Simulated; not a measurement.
## Pressure series in LiNbO3

Start from LiNbO3 in its paraelectric high-temperature structure (space group R-3c, No. 167; a = 5.1847 Å, c = 13.6890 Å (hexagonal axes)). The ground state is the polar, ferroelectric R3c phase, which is not computed here.

Cell and atoms are relaxed at each pressure within R-3c symmetry, which keeps the crystal from turning polar.

The values are results of r2SCAN (PAW; 500 eV plane waves; no spin-orbit coupling), not measurements.

| variant | band gap | volume per atom | smallest direct gap |
|---|---|---|---|
| base | 2.97 eV | 10.62 Å³ | 3.09 eV |
| pressure −2 GPa | 2.93 eV | 10.76 Å³ | 3.06 eV |
| pressure −1 GPa | 2.95 eV | 10.69 Å³ | 3.08 eV |
| pressure 0.3 GPa | 2.98 eV | 10.60 Å³ | 3.09 eV |
| pressure 0.7 GPa | 2.99 eV | 10.58 Å³ | 3.10 eV |
| pressure 1.5 GPa | ? | ? | ? |
| pressure 3 GPa | 3.04 eV | 10.43 Å³ | 3.13 eV |
| pressure 5 GPa | 3.08 eV | 10.32 Å³ | 3.15 eV |
| pressure 7.5 GPa | 3.11 eV | 10.18 Å³ | 3.18 eV |
| pressure 10 GPa | 3.13 eV | 10.05 Å³ | 3.20 eV |

Question: Some entries are withheld; estimate them.

Answer: 
- pressure 1.5 GPa, band gap: 3.01 eV
- pressure 1.5 GPa, volume per atom: 10.53 Å³
- pressure 1.5 GPa, smallest direct gap: 3.11 eV

Load acts through the strain it causes; cell and atoms are relaxed under it. No phonon test of stability was made. Competing high-pressure phases were not computed.
